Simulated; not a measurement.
Start from ZrO2 (space group Pca2_1, No. 29).

```yaml
crystal:
  lattice:
    - [5.25689, 0.00000, 0.00000]
    - [0.00000, 5.05015, 0.00000]
    - [0.00000, 0.00000, 5.07050]
  atoms:
    - { symbol: Zr, position: [0.03127, 0.26717, 0.24732] }
    - { symbol: Zr, position: [0.96873, 0.73283, 0.74732] }
    - { symbol: Zr, position: [0.53127, 0.73283, 0.24732] }
    - { symbol: Zr, position: [0.46873, 0.26717, 0.74732] }
    - { symbol: O, position: [0.36714, 0.06995, 0.10861] }
    - { symbol: O, position: [0.63286, 0.93005, 0.60861] }
    - { symbol: O, position: [0.86714, 0.93005, 0.10861] }
    - { symbol: O, position: [0.13286, 0.06995, 0.60861] }
    - { symbol: O, position: [0.23185, 0.53810, 0.00007] }
    - { symbol: O, position: [0.76815, 0.46190, 0.50007] }
    - { symbol: O, position: [0.73185, 0.46190, 0.00007] }
    - { symbol: O, position: [0.26815, 0.53810, 0.50007] }
```

Cartesian axes are those of the cell as printed.

Level of theory: PBEsol (PAW, spin-orbit coupling left out), earlier PAW set.

Strains are applied to the cell and any free atomic positions relax; under biaxial strain the out-of-plane vector relaxes too.

One change was made to it. Results:

| quantity | base | after |
|---|---|---|
| pressure (mean of the normal stresses, compression positive) | 0.0 kbar | -16.0 kbar |
| energy relative to the base (free energy F) | 0 meV/atom | +0.8 meV/atom |
| band gap | 3.87 eV | 3.84 eV |

**Question.** Which change produced these results?
A. isotropic strain +1.68 %
B. uniaxial strain ε_zz = +0.80 %
C. biaxial strain +2.07 %, plane normal [001], relaxed out of plane
D. isotropic strain +1.39 %

**Answer.** B, uniaxial strain ε_zz = +0.80 %. For comparison, the energy relative to the base in the other runs: biaxial strain +2.07 %, plane normal [001], relaxed out of plane gives +12 meV/atom; isotropic strain +1.39 % gives +12 meV/atom; isotropic strain +1.68 % gives +17 meV/atom.

Stability against distortions was not tested. This is not the structure that ZrO2 has at room temperature and ambient pressure.
